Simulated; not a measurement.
Response to strain in SrTe

The parent structure is SrTe in the rock salt structure (space group Fm-3m, No. 225; a = 6.607 Å). Axes: x, y, z lie along the cube axes.

Strains are applied to the cell and any free atomic positions relax; under biaxial strain the out-of-plane vector relaxes too.

All numbers come from PBEsol, no spin-orbit coupling.

| biaxial strain, plane normal [111], relaxed out of plane (%) | out-of-plane strain (%) |
|---|---|
| 0 | 0.00 |
| 0.42 | -0.39 |
| 0.83 | -0.77 |
| 1.25 | -1.17 |
| 1.67 | ? |
| 2.08 | -1.96 |
| 2.5 | -2.36 |

**Question.** Fit ε⊥ = −νε + γε² (strains in %) to the rows shown and predict the withheld row.

**Answer.** Least squares on the printed values gives ν = 0.92 (the biaxial Poisson response) and γ = -0.008 (largest residual 0.00 %); this predicts -1.57 %, and the run gives -1.57 %, in agreement.

Stability against distortions was not tested.
